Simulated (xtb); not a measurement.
xtb 6.7.1, GFN2-xTB: Ni(NMe2)(acac)(NH3)2 (CC1=CC(C)=[O]->[Ni](<-[NH3])(<-[NH3])([O]1)[N](C)C), charge 0, multiplicity 3, 32 atoms. The geometry is a generated start, not checked to be a minimum at this level.

```
Property                                                                                                        Value
------------------------  -------------------------------------------------------------------------------------------
method                                                                                                       GFN2-xTB
--acc                                                                                                     1 (default)
--etemp (K)                                                                                             300 (default)
detailed input (--input)  none: ANC optimiser, Lindh (1995) Hessian, microcycle=20, maxdispl=1.0, hlow=0.01 (default)
basis functions                                                                                                    77
valence electrons                                                                                                  84
```

Charge 0 and multiplicity 3 are set for this test and not shown to be the ground state. GFN-xTB has no spin term: --uhf 2 sets the occupations alone.

The structure is relaxed from this start with --opt LEVEL for the levels crude, sloppy, loose, lax, normal, tight, vtight, extreme, once each. Up to the end of the extreme run atoms move by at most 1.1 Å along an axis.

Problem. Which level is enough to come within 5 meV of the tightest end point?

Solution. vtight: 112 cycles against 132, ending 0.020 meV above.

```json
[
 {"level": "crude", "cycles": "1", "energy above the extreme run (meV)": "49", "gradient norm (eV/Å)": "0.13"},
 {"level": "sloppy", "cycles": "1", "energy above the extreme run (meV)": "49", "gradient norm (eV/Å)": "0.13"},
 {"level": "loose", "cycles": "1", "energy above the extreme run (meV)": "49", "gradient norm (eV/Å)": "0.13"},
 {"level": "lax", "cycles": "1", "energy above the extreme run (meV)": "49", "gradient norm (eV/Å)": "0.13"},
 {"level": "normal", "cycles": "37", "energy above the extreme run (meV)": "13", "gradient norm (eV/Å)": "0.025"},
 {"level": "tight", "cycles": "38", "energy above the extreme run (meV)": "13", "gradient norm (eV/Å)": "0.035"},
 {"level": "vtight", "cycles": "112", "energy above the extreme run (meV)": "0.020", "gradient norm (eV/Å)": "0.0017"},
 {"level": "extreme", "cycles": "132", "energy above the extreme run (meV)": "—", "gradient norm (eV/Å)": "0.0015"}
]
```
